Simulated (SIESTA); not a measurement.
## Worked example: self-consistent single point of a (001) slab of MnO (cut from a parent of space group no. 225; 8 atoms in the cell) in SIESTA

Level of theory: GGA PBE+U, numerical atomic orbitals DZP, PseudoDojo PBE standard norm-conserving potentials (rewritten from UPF to PSML) (SIESTA 5.4.2).

Input as run:

```
# files in the folder: Mn.psml O.psml (PseudoDojo PBE standard)
SystemName  MnO
SystemLabel MnO

NumberOfAtoms                8
NumberOfSpecies              2
%block ChemicalSpeciesLabel
  1 25 Mn
  2 8 O
%endblock ChemicalSpeciesLabel
LatticeConstant              1.0 Ang
%block LatticeVectors
     3.123856000    0.000000000    0.000000000
    -3.123856000    3.123856000    0.000000000
     0.000000000    0.000000000   20.626699000
%endblock LatticeVectors
AtomicCoordinatesFormat      Bohr
%block AtomicCoordinatesAndAtomicSpecies
     0.000000000    0.000000000   17.402285496  1
     2.951616146    2.951616146   13.228083501  1
     0.000000000    0.000000000   25.750728464  1
     2.951616146    2.951616146   21.576526469  1
     2.951616146    2.951616146   17.402285496  2
     0.000000000    0.000000000   13.228083501  2
     2.951616146    2.951616146   25.750728464  2
     0.000000000    0.000000000   21.576526469  2
%endblock AtomicCoordinatesAndAtomicSpecies

XC.functional                GGA
XC.authors                   PBE
PAO.BasisSize                DZP
PAO.EnergyShift              0.01 Ry
MeshCutoff                   300 Ry
%block kgrid.MonkhorstPack
    5   0   0  0.0
    0   5   0  0.0
    0   0   1  0.0
%endblock kgrid.MonkhorstPack
OccupationFunction           FD
ElectronicTemperature        10.0 meV
Spin                         polarized
%block DM.InitSpin
  1 +4.00
  2 +4.00
  3 +4.00
  4 +4.00
  5 +0.00
  6 +0.00
  7 +0.00
  8 +0.00
%endblock DM.InitSpin
DFTU.ProjectorGenerationMethod 2
DFTU.CutoffNorm              0.9
DFTU.FirstIteration          true
%block DFTU.proj
  Mn 1
  n=3 2
  3.90 0.00
  0.00 0.00
%endblock DFTU.proj

MaxSCFIterations             150
SCF.Mixer.Method             Pulay
SCF.Mixer.Weight             0.1
SCF.Mixer.History            6
SCF.DM.Tolerance             1.0E-05
Diag.ParallelOverK           true
WriteForces                  true
Charge.Mulliken              end
```

Output, abridged:

```
reinit: Reading from file input.fdf

reinit: System Name: MnO
reinit: System Label: MnO

NOTE on units for spin output:
{S} is the spin magnetic moment, in units of the Bohr magneton,
assuming a g-factor for the electron spin of exactly 2.
The spin magnetic moment is then numerically equal to the charge inbalance,
in units of electrons, between the spin-up and -down channels.

coor:   Atomic-coordinates input format  =     Cartesian coordinates
coor:                                            (in Bohr units)

siesta: Atomic coordinates (Bohr) and species
siesta:      0.00000   0.00000  17.40229  1        1
siesta:      2.95162   2.95162  13.22808  1        2
siesta:      0.00000   0.00000  25.75073  1        3
siesta:      2.95162   2.95162  21.57653  1        4
siesta:      2.95162   2.95162  17.40229  2        5
siesta:      0.00000   0.00000  13.22808  2        6
siesta:      2.95162   2.95162  25.75073  2        7
siesta:      0.00000   0.00000  21.57653  2        8

siesta: System type = slab

initatomlists: Number of atoms, orbitals, and projectors:      8   128   124

siesta: ******************** Simulation parameters ****************************
redata: Spin configuration                          = collinear
redata: Time-Reversal Symmetry                      = T
redata: Number of Atomic Species                    =        2
redata: Mesh Cutoff                                 =   300.0000 Ry
redata: Net charge of the system                    =     0.0000 |e|
redata: Min. number of SCF Iter                     =        0
redata: Max. number of SCF Iter                     =      150
redata: SCF convergence failure will abort job
redata: SCF mix quantity                            = Hamiltonian
redata: Mix DM or H after convergence               =   F
redata: Recompute H after scf cycle                 =   F
redata: Mix DM in first SCF step                    =   T
redata: No kicks to SCF
   [... lines left out ...]

superc: Internal auxiliary supercell:     9 x     5 x     1  =      45
superc: Number of atoms, orbitals, and projectors:    360   5760   5580

                        Single-point calculation

superc: Internal auxiliary supercell:     9 x     5 x     1  =      45
superc: Number of atoms, orbitals, and projectors:    360   5760   5580

outcell: Unit cell vectors (Ang):
        3.123856    0.000000    0.000000
       -3.123856    3.123856    0.000000
        0.000000    0.000000   20.626699

outcell: Cell vector modules (Ang)   :    3.123856    4.417800   20.626699
outcell: Cell angles (23,13,12) (deg):     90.0000     90.0000    135.0000
outcell: Cell volume (Ang**3)        :    201.2852
new_DM -- step:     1
Initializing Density Matrix...

Attempting to read DM from file... Failed...
DM filled with atomic data (user-defined):

InitMesh: MESH = 32 x 48 x 250 = 384000
InitMesh: Mesh cutoff (required, used) =   300.000   362.518 Ry
hubbard_term: recalculating local occupations    1
hubbard_term: maximum change in local occup.    0.842102
hubbard_term: recalculating Hamiltonian

stepf: Fermi-Dirac step function
hubbard_term: recalculating local occupations    1
hubbard_term: maximum change in local occup.    0.087924
hubbard_term: recalculating Hamiltonian
        iscf     Eharris(eV)        E_KS(eV)     FreeEng(eV)     dDmax    Ef(eV) dHmax(eV)
   scf:    1   -13626.381397   -13631.042772   -13631.044948  0.747831 -2.042236 10.781461
     spin moment: {S} , |S| = {        0.0        0.0   19.92000 }    19.92000
   scf:    2   -13647.035907   -13639.527308   -13639.528513  0.077080 -2.381394  7.605897
     spin moment: {S} , |S| = {        0.0        0.0   20.00000 }    20.00000
   scf:    3   -13649.198738   -13646.834790   -13646.835063  0.170108 -2.645347  1.452599
     spin moment: {S} , |S| = {        0.0        0.0   20.00000 }    20.00000
   scf:    4   -13646.905683   -13646.868948   -13646.868977  0.013209 -2.669555  1.038428
     spin moment: {S} , |S| = {        0.0        0.0   20.00000 }    20.00000
   scf:    5   -13646.958849   -13646.915668   -13646.915668  0.059850 -2.780186  0.531233
     spin moment: {S} , |S| = {        0.0        0.0   20.00000 }    20.00000
hubbard_term: recalculating local occupations    2
hubbard_term: maximum change in local occup.    0.068930
   [... lines left out ...]
hubbard_term: maximum change in local occup.    0.000663
   scf:   21   -13647.327378   -13647.327378   -13647.327378  0.000073 -2.790437  0.000406
     spin moment: {S} , |S| = {        0.0        0.0   20.00000 }    20.00000
hubbard_term: recalculating local occupations   17
hubbard_term: maximum change in local occup.    0.000663
   scf:   22   -13647.327370   -13647.327370   -13647.327370  0.000016 -2.790448  0.000241
     spin moment: {S} , |S| = {        0.0        0.0   20.00000 }    20.00000
hubbard_term: recalculating local occupations   18
hubbard_term: maximum change in local occup.    0.000662
   scf:   23   -13647.327357   -13647.327357   -13647.327357  0.000012 -2.790417  0.000161
     spin moment: {S} , |S| = {        0.0        0.0   20.00000 }    20.00000
hubbard_term: recalculating local occupations   19
hubbard_term: maximum change in local occup.    0.000662
   scf:   24   -13647.327348   -13647.327348   -13647.327348  0.000007 -2.790384  0.000126
     spin moment: {S} , |S| = {        0.0        0.0   20.00000 }    20.00000
SCF Convergence by DM+H criterion
max |DM_out - DM_in|         :     0.0000067887
max |H_out - H_in|      (eV) :     0.0001256663
DFT+U population converged by dTol_pop criteria:
max |pop(DFT+U)_i - pop(DFT+U)_j|:     0.0006619424
SCF cycle converged after 24 iterations

Using DM_out to compute the final energy and forces
hubbard_term: recalculating local occupations   20
hubbard_term: maximum change in local occup.    0.000662
hubbard_term: recalculating Hamiltonian and forces

siesta: E_KS(eV) =           -13647.3167

siesta: E_KS - E_eggbox =    -13647.3167

siesta: Atomic forces (eV/Ang):
     1    0.000000    0.000000   -0.114935
     2    0.000000   -0.000000   -0.136582
     3    0.000000    0.000000    0.136582
     4   -0.000000   -0.000000    0.114935
     5    0.000000    0.000000   -0.120280
     6   -0.000000    0.000000   -0.309275
     7   -0.000000   -0.000000    0.309275
     8    0.000000   -0.000000    0.120280
   Tot    0.000000   -0.000000   -0.000000
   Max    0.309275
   Res    0.108775    sqrt( Sum f_i^2 / 3N )
   Max    0.309275    constrained

Stress tensor Voigt[x,y,z,yz,xz,xy] (kbar):       -1.49       -1.78      -26.87       -0.00        0.00        0.49
(Free)E + p*V (eV/cell)   -13646.0544
Target enthalpy (eV/cell)   -13647.3167

siesta: Program's energy decomposition (eV):
siesta: Ebs     =     -2329.938536
siesta: Eions   =     18669.396462
siesta: Ena     =      1961.009095
siesta: Ekin    =      6568.768414
siesta: Enl     =     -1122.404599
siesta: Eso     =         0.000000
siesta: Edftu   =         3.578307
siesta: DEna    =        71.567952
siesta: DUscf   =         3.876215
siesta: DUext   =         0.000000
siesta: Ex      =     -2335.122810
siesta: Ec      =      -129.192813
siesta: Exc     =     -2464.315623
siesta: Eharris =    -13647.327348
siesta: Etot    =    -13647.316701
siesta: FreeEng =    -13647.316701

siesta: Atomic forces (eV/Ang):
siesta:      1    0.000000    0.000000   -0.114935
siesta:      2    0.000000   -0.000000   -0.136582
siesta:      3    0.000000    0.000000    0.136582
siesta:      4   -0.000000   -0.000000    0.114935
   [... lines left out ...]
siesta: Cell volume =        201.285154 Ang**3
siesta:          10.04735770          0.82964893  kBar
   [... lines left out ...]

             -0.010  -0.003  -0.002

Species: O
Atom  Qatom  Qorb
               2s      2s      2py     2pz     2px     2py     2pz     2px
               3Pdxy   3Pdyz   3Pdz2   3Pdxz   3Pdx2-y2
   5  3.264   0.877  -0.005   0.899   0.896   0.899  -0.103  -0.105  -0.103
              0.002   0.001   0.002   0.001   0.001
   6  3.295   0.884  -0.003   0.911   0.902   0.912  -0.110  -0.098  -0.110
              0.002   0.001   0.002   0.001   0.001
   7  3.295   0.884  -0.003   0.911   0.902   0.912  -0.110  -0.098  -0.110
              0.002   0.001   0.002   0.001   0.001
   8  3.264   0.877  -0.005   0.899   0.896   0.899  -0.103  -0.105  -0.103
              0.002   0.001   0.002   0.001   0.001

mulliken: Qtot =       32.000

Mulliken Atomic Populations:
Atom #   charge [q] valence [e]      Sz [e]  Species
     1     0.600627   14.399373    4.862044  Mn
     2     0.734760   14.265240    4.919905  Mn
     3     0.734760   14.265240    4.919905  Mn
     4     0.600627   14.399373    4.862044  Mn
     5    -0.660642    6.660642    0.133012  O
     6    -0.674745    6.674745    0.085038  O
     7    -0.674745    6.674745    0.085038  O
     8    -0.660642    6.660642    0.133012  O
 Total     0.000000               20.000000

siesta: Electric dipole (a.u.)  =    0.000000    0.000000    0.000000
siesta: Electric dipole (Debye) =    0.000000    0.000000    0.000000
```

The run converged in 24 iterations.

The starting cell has typed, rounded lattice constants, without a prior relaxation at this level. The slab is cut from that crystal, and its faces are unrelaxed. Its lattice was rescaled by up to half a per cent. The magnetic order is the one reached from the typed start; others were not searched systematically. With U or open f shells several self-consistent states can exist. Values carry the incompleteness of an atom-centred basis.

Cost on one core of a shared machine: roughly 80 s.
